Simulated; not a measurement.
**(GaN)4/(InN)4 wurtzite (0001) superlattice on InN**

A (0001) superlattice of 4 layers of GaN and 4 of InN (both in the wurtzite type), in-plane lattice that of InN; the cell holds Ga4N8In4.

All values below come from PBE (plane waves to 420 eV, PAW). Scalar-relativistic, without spin–orbit coupling; PBE gaps are too small against experiment. Its k-point mesh 12×12×2, Fermi–Dirac width 0.01 eV.

```
Property                                                                                                                  Result
----------------------------------------------------------------------  --------------------------------------------------------
period                                                                                                                   21.53 Å
in-plane lattice vector                                                                                                  3.581 Å
strain of bulk GaN held on this lattice, in plane and along the normal                                    +11.27 %, then -5.10 %
PBE gap of the superlattice over the mesh and listed points off it      under 0.05 eV, a closing that PBE's small gaps can cause
```

```yaml
crystal:
  lattice:
    - [3.58077, 0.00000, 0.00000]
    - [-1.79039, 3.10104, 0.00000]
    - [0.00000, 0.00000, 21.53002]
  atoms:
    - { symbol: Ga, position: [0.33333, 0.66667, 0.99418] }
    - { symbol: N, position: [0.33333, 0.66667, 0.08550] }
    - { symbol: Ga, position: [0.66667, 0.33333, 0.10949] }
    - { symbol: N, position: [0.66667, 0.33333, 0.20100] }
    - { symbol: Ga, position: [0.33333, 0.66667, 0.22518] }
    - { symbol: N, position: [0.33333, 0.66667, 0.31666] }
    - { symbol: Ga, position: [0.66667, 0.33333, 0.34083] }
    - { symbol: N, position: [0.66667, 0.33333, 0.43188] }
    - { symbol: In, position: [0.33333, 0.66667, 0.46355] }
    - { symbol: N, position: [0.33333, 0.66667, 0.56551] }
    - { symbol: In, position: [0.66667, 0.33333, 0.59805] }
    - { symbol: N, position: [0.66667, 0.33333, 0.69994] }
    - { symbol: In, position: [0.33333, 0.66667, 0.73246] }
    - { symbol: N, position: [0.33333, 0.66667, 0.83432] }
    - { symbol: In, position: [0.66667, 0.33333, 0.86697] }
    - { symbol: N, position: [0.66667, 0.33333, 0.96969] }
```
